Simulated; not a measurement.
**Response to strain in SrTiO3**

Base system: SrTiO₃ in the cubic perovskite structure (space group Pm-3m, No. 221; a = 3.936 Å). Axes: x, y, z lie along the cube axes.

Strains are applied to the cell and any free atomic positions relax; under biaxial strain the out-of-plane vector relaxes too.

Calculations: plane-wave PAW DFT at the PBE level (unnamed code 420 eV), without spin-orbit coupling.

Notes on the quantities. energy relative to the base: free energy F.

```csv
"biaxial strain, plane normal [111], relaxed out of plane (%)",energy relative to the base (meV/atom)
0,0.0
0.5,?
1,2.6
1.5,5.9
2,10.4
2.5,16.1
```

Fit ΔE = Aε² + Bε³ (ε in %) to the rows shown and predict the withheld row.

Least squares on the printed values gives A = 2.68 and B = -0.039 meV/atom (largest residual 0.0 meV/atom); this predicts 0.7 meV/atom, and the run gives 0.7 meV/atom, in agreement.

Stability against distortions was not tested. The final runs are not spin-polarised. Many cubic perovskites are stable only at high temperature; tilts and polar distortions were not tested.
